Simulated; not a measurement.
**Stackings of ZnO-ML on ZnO-ML**

Shifts are of the upper layer in fractions of its own cell; each row is held in its registry by symmetry or ends near it. The vacuum step is the top level less the bottom one. Sheets (ZnO-ML a predicted or substrate-bound sheet, here free).

Levels used, each named beside its values: PBE+D3(BJ) (plane waves to 420 eV, PAW); PBE (plane waves to 420 eV, PAW); r2SCAN (plane waves to 500 eV, PAW). Geometries and values that name no level are of the first. Scalar-relativistic, without spin–orbit coupling; PBE gaps are too small against experiment. A dipole correction is on.

```json
[
 {"registry and contact": "antiparallel, no shift; facing O atop Zn and Zn atop O", "space group": "P-3m1", "spacing (Å)": "2.37", "energy over the lowest (meV/Å²)": "0.0", "vacuum step (eV)": "0.00", "PBE gap (eV)": "1.46"},
 {"registry and contact": "antiparallel, shifted by (1/3,2/3); facing O atop O", "space group": "P-3m1", "spacing (Å)": "3.38", "energy over the lowest (meV/Å²)": "36.7", "vacuum step (eV)": "0.00", "PBE gap (eV)": "1.18"},
 {"registry and contact": "antiparallel, shifted by (2/3,1/3); facing Zn atop Zn", "space group": "P-3m1", "spacing (Å)": "3.11", "energy over the lowest (meV/Å²)": "33.1", "vacuum step (eV)": "0.00", "PBE gap (eV)": "1.22"},
 {"registry and contact": "parallel, no shift; facing O atop O and Zn atop Zn", "space group": "P-6m2", "spacing (Å)": "3.47", "energy over the lowest (meV/Å²)": "38.4", "vacuum step (eV)": "0.00", "PBE gap (eV)": "1.20"},
 {"registry and contact": "parallel, shifted by (1/3,2/3); facing Zn atop O", "space group": "P3m1", "spacing (Å)": "2.60", "energy over the lowest (meV/Å²)": "18.4", "vacuum step (eV)": "+0.73", "PBE gap (eV)": "1.02"}
]
```
